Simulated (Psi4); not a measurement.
Psi4 1.11, B3LYP/def2-svp, scf_type pk: O[C@H]([SiH3])C/C=C\[SiH3], 19 atoms. The geometry is a generated start, not checked to be a minimum at this level.

```yaml
task: energy
method: b3lyp
basis: def2-svp
memory: 7 GB
e_convergence: 1e-08
d_convergence: 1e-07
guess: auto, which took SAD (default)
diis_max_vecs: 10 (default)
scf_initial_accelerator: adiis (default)
dft_radial_points: 75 (default)
dft_spherical_points: 302 (default)
basis_functions: 166
grid_points: 402352
```

```xyz
19

O     -1.5753    -0.8251     1.8050
C     -1.2408    -0.1514     0.5691
Si    -2.7157     0.1540    -0.6022
C     -0.0745    -0.9458    -0.0611
C      0.7188    -0.1736    -1.0889
C      1.9017     0.4418    -0.9239
Si     2.9464     0.6012     0.5747
H     -2.2061    -0.2606     2.2869
H     -0.8694     0.8371     0.8669
H     -3.2689    -1.1324    -1.1005
H     -2.3031     0.9869    -1.7624
H     -3.7806     0.8737     0.1473
H      0.5887    -1.2995     0.7384
H     -0.4488    -1.8670    -0.5279
H      0.2773    -0.1402    -2.0859
H      2.3457     0.9420    -1.7797
H      4.1180     1.4576     0.2656
H      3.4231    -0.7333     1.0136
H      2.1635     1.2346     1.6651
```

The reference run uses exact four-centre integrals (scf_type = pk). Each setting ran once; only counts and results are compared.

Settings tried, all else as in the reference:
- scf_type = cd, cholesky_tolerance = 0.001
- scf_type = cd, cholesky_tolerance = 1e-05
- scf_type = dfdirj+cosx, cosx_radial_points_final = 75, cosx_spherical_points_final = 302
- scf_type = dfdirj+cosx, cosx_radial_points_final = 25, cosx_spherical_points_final = 50
- scf_type = mem_df
- scf_type = dfdirj+cosx, cosx_radial_points_final = 50, cosx_spherical_points_final = 194
- scf_type = dfdirj+link
- scf_type = cd, cholesky_tolerance = 1e-06
- scf_type = dfdirj+snlink
- scf_type = cd, cholesky_tolerance = 0.0001 (default)
- scf_type = dfdirj+cosx
- scf_type = cd, cholesky_tolerance = 0.01

Question: Sort the settings: which keep to the reference within 1.0 meV/atom in energy, and which don't?

Answer: Within it: scf_type = cd, cholesky_tolerance = 1e-06; scf_type = cd, cholesky_tolerance = 1e-05; scf_type = mem_df; scf_type = dfdirj+cosx, cosx_radial_points_final = 50, cosx_spherical_points_final = 194; scf_type = dfdirj+cosx, cosx_radial_points_final = 75, cosx_spherical_points_final = 302; scf_type = dfdirj+link; scf_type = dfdirj+snlink; scf_type = dfdirj+cosx. Outside: scf_type = cd, cholesky_tolerance = 0.0001 (default); scf_type = cd, cholesky_tolerance = 0.01; scf_type = cd, cholesky_tolerance = 0.001; scf_type = dfdirj+cosx, cosx_radial_points_final = 25, cosx_spherical_points_final = 50.

| setting | energy against the reference |
|---|---|
| scf_type = cd, cholesky_tolerance = 1e-06 | −0.012 meV/atom |
| scf_type = cd, cholesky_tolerance = 1e-05 | −0.15 meV/atom |
| scf_type = mem_df | −0.20 meV/atom |
| scf_type = dfdirj+cosx, cosx_radial_points_final = 50, cosx_spherical_points_final = 194 | −0.28 meV/atom |
| scf_type = dfdirj+cosx, cosx_radial_points_final = 75, cosx_spherical_points_final = 302 | −0.28 meV/atom |
| scf_type = dfdirj+link | −0.30 meV/atom |
| scf_type = dfdirj+snlink | −0.30 meV/atom |
| scf_type = dfdirj+cosx | −0.33 meV/atom |
| scf_type = cd, cholesky_tolerance = 0.0001 (default) | −1.7 meV/atom |
| scf_type = cd, cholesky_tolerance = 0.01 | +2.2 meV/atom |
| scf_type = cd, cholesky_tolerance = 0.001 | −4.5 meV/atom |
| scf_type = dfdirj+cosx, cosx_radial_points_final = 25, cosx_spherical_points_final = 50 | +5.9 meV/atom |

Total energies are compared; such shifts often cancel in part in energy differences. The DFDIRJ builders fit J, which adds its shift to that of exchange. Psi4 runs the final COSX grid once, on the density of the start grid. Also tried and not ranked: scf_type = direct (same energy as a listed run). The tolerance is a choice made for this comparison.
